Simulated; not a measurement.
Step 1 of the relaxation of W on the Mo site in monolayer 1H MoS2, charge 0: positions (Å) and forces (eV/Å). The numbers are results of PBE, PAW (plane waves to 420 eV), not measurements. 3×3×1 Γ-centred k-points, no spin polarisation. The relaxation began from host sites, with small random moves.

```
48
Lattice="12.7386 0.0000 0.0000 -6.3693 11.0320 0.0000 0.0000 0.0000 20.0000" Properties=species:S:1:pos:R:3:forces:R:3 pbc="T T T"
W      0.0047     1.8966    10.0150   -0.6222   -1.3777   -0.5887
S      1.5653     0.9728    11.5648    0.0148   -0.4063    0.4571
S      1.5432     0.9412     8.4107    0.1447    0.0493    0.2447
Mo    -1.5505     4.5536     9.9988   -1.1889    1.1754    0.8142
S      0.0071     3.6469    11.6139   -0.1991    0.4417    0.1709
S     -0.0114     3.7235     8.4740    0.4463   -0.4160   -0.8795
Mo    -3.1856     7.3582     9.9918    0.0103   -0.1503    0.1930
S     -1.5875     6.4409    11.5678    0.0012   -0.2057   -0.2511
S     -1.5964     6.4283     8.4335    0.1376   -0.0846    0.1669
Mo    -4.7849    10.1672    10.0236   -0.1250   -0.8958   -0.9066
S     -3.1781     9.1932    11.5565   -0.1265    0.1236    0.0868
S     -3.1793     9.1864     8.4350   -0.2680    0.2850    0.1391
Mo     3.1437     1.7948    10.0020    0.7993    1.3049   -0.4953
S      4.7812     0.9229    11.5556   -0.1322   -0.1434   -0.0050
S      4.7765     0.9283     8.4371   -0.1143   -0.1479    0.0507
Mo     1.5440     4.6045    10.0346    1.3293   -0.2677   -0.2174
S      3.1795     3.6264    11.5941   -0.0320    0.3360   -0.5496
S      3.2128     3.7303     8.4382   -0.7239   -0.6314    0.3449
Mo     0.0021     7.3604     9.9934    0.0118   -0.0626    0.2391
S      1.5960     6.4276    11.5598   -0.1455    0.2534    0.2460
S      1.5952     6.4361     8.4458   -0.0773   -0.0612    0.0068
Mo    -1.5984    10.1071     9.9963    0.3138    0.1583   -0.0012
S      0.0071     9.1985    11.5607   -0.1483   -0.0592    0.0155
S      0.0066     9.1943     8.4433   -0.1341   -0.0005   -0.1845
Mo     6.3736     1.8466    10.0003   -0.1586   -0.0656   -0.0356
S      7.9615     0.9236    11.5706    0.2454    0.0390   -0.3400
S      7.9566     0.9222     8.4442    0.1632    0.0358   -0.0493
Mo     4.7711     4.5998     9.9940    0.2406   -0.0232    0.4699
S      6.3776     3.6742    11.5613   -0.1413    0.0695    0.0152
S      6.3643     3.6790     8.4300    0.0932    0.0441    0.1262
Mo     3.1869     7.3492    10.0068   -0.1199    0.1249   -0.1076
S      4.7843     6.4367    11.5576   -0.0837   -0.1131    0.1591
S      4.7770     6.4435     8.4336   -0.0304   -0.0522    0.0290
Mo     1.5849    10.1086     9.9969    0.1525    0.1070    0.1934
S      3.1809     9.1964    11.5703   -0.3327   -0.2547    0.2447
S      3.1760     9.1930     8.4397   -0.0862   -0.1343    0.0118
Mo     9.6064     1.8351     9.9711   -1.5962   -0.0132    0.4510
S     11.1411     0.8599    11.5561    0.1780    0.6707    0.1678
S     11.0942     0.9336     8.4112    0.9677   -0.3778    0.2621
Mo     7.9648     4.5939    10.0080    0.1742   -0.1060   -0.6500
S      9.5315     3.6295    11.5343    0.4587    0.3172    0.2534
S      9.6014     3.6951     8.4052   -0.3226   -0.1429    0.3272
Mo     6.3612     7.3512    10.0020    0.3362    0.0238   -0.7293
S      7.9633     6.4289    11.5566    0.0270    0.0445    0.0725
S      7.9683     6.4411     8.4390   -0.1117   -0.0647    0.0156
Mo     4.7356    10.0826    10.0314    1.0269    0.4002   -1.1753
S      6.3974     9.1461    11.5385   -0.3249    0.5466    0.4238
S      6.3522     9.2415     8.4059    0.0730   -0.2932    0.7675
```

The cell's energy here lies 0.56 eV above the relaxed end, reached after 5 steps.
